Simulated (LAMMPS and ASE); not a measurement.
Interatomic potentials scored against PBE on 5 thermal frames of Ta (bcc), 54 atoms, from DFT MD at 300 K and 10 GPa (started from the crystal; by its diffusion the run was solid).

Reference: DFT, PBE, plane waves, the unnamed code's default PAW set, run with the unnamed code at one k-point, whose own sampling error enters the misses (most for metals); rms force 0.53 eV/Å, static pressure 9.7 GPa, which carries the basis error of a finite cutoff. Potentials ran in LAMMPS and ASE. The MPtrj networks were trained on PBE and PBE+U, and their training set holds relaxations of crystals, many of these compositions among them. Potentials trained on another functional, or fitted to measurement, also carry the gap between that and the reference.

- CHGNet 0.3.0: CHGNet 0.3.0, trained on MPtrj (PBE and PBE+U)
- fitted Lennard-Jones: Lennard-Jones 12-6 pair potential, with sigma and epsilon fitted to these very forces
- SevenNet-l3i5: SevenNet-l3i5, trained on MPtrj
- MEAM library.meam-Ta: classical MD, LAMMPS pair style meam, file library.meam (library.meam-Ta)
- EAM-type CuTa.eam.alloy: classical MD, LAMMPS pair style eam/alloy, file CuTa.eam.alloy
- SevenNet-0: SevenNet-0, trained on MPtrj
- Ta_param.pod: classical MD, LAMMPS pair style pod, file Ta_param.pod
- CHGNet r2SCAN: CHGNet transfer-learned on r2SCAN data
- SNAP Ta06A.snap: classical MD, LAMMPS pair style snap, file Ta06A.snap

```json
[
 {"potential": "CHGNet 0.3.0", "force RMSE (eV/Å)": "0.23", "RMSE over rms force": "0.43", "force correlation": "0.96", "relative energy RMSE (meV/atom)": "1.2", "static pressure miss (GPa)": "+0.4"},
 {"potential": "fitted Lennard-Jones", "force RMSE (eV/Å)": "0.18", "RMSE over rms force": "0.33", "force correlation": "0.94", "relative energy RMSE (meV/atom)": "0.91", "static pressure miss (GPa)": "+2.1"},
 {"potential": "SevenNet-l3i5", "force RMSE (eV/Å)": "0.12", "RMSE over rms force": "0.23", "force correlation": "0.98", "relative energy RMSE (meV/atom)": "0.57", "static pressure miss (GPa)": "-0.1"},
 {"potential": "MEAM library.meam-Ta", "force RMSE (eV/Å)": "0.16", "RMSE over rms force": "0.31", "force correlation": "0.96", "relative energy RMSE (meV/atom)": "0.26", "static pressure miss (GPa)": "-3.8"},
 {"potential": "EAM-type CuTa.eam.alloy", "force RMSE (eV/Å)": "0.13", "RMSE over rms force": "0.25", "force correlation": "___", "relative energy RMSE (meV/atom)": "0.35", "static pressure miss (GPa)": "-4.3"},
 {"potential": "SevenNet-0", "force RMSE (eV/Å)": "0.24", "RMSE over rms force": "0.45", "force correlation": "___", "relative energy RMSE (meV/atom)": "1.2", "static pressure miss (GPa)": "-0.5"},
 {"potential": "Ta_param.pod", "force RMSE (eV/Å)": "0.16", "RMSE over rms force": "0.30", "force correlation": "___", "relative energy RMSE (meV/atom)": "0.91", "static pressure miss (GPa)": "-3.2"},
 {"potential": "CHGNet r2SCAN", "force RMSE (eV/Å)": "0.36", "RMSE over rms force": "0.68", "force correlation": "___", "relative energy RMSE (meV/atom)": "2.3", "static pressure miss (GPa)": "-2.0"},
 {"potential": "SNAP Ta06A.snap", "force RMSE (eV/Å)": "0.10", "RMSE over rms force": "0.20", "force correlation": "0.98", "relative energy RMSE (meV/atom)": "0.44", "static pressure miss (GPa)": "-1.0"}
]
```

### Question
What belongs in the gaps?

### Answer

- Ta_param.pod, force correlation: 0.95
- EAM-type CuTa.eam.alloy, force correlation: 0.97
- CHGNet r2SCAN, force correlation: 0.95
- SevenNet-0, force correlation: 0.98
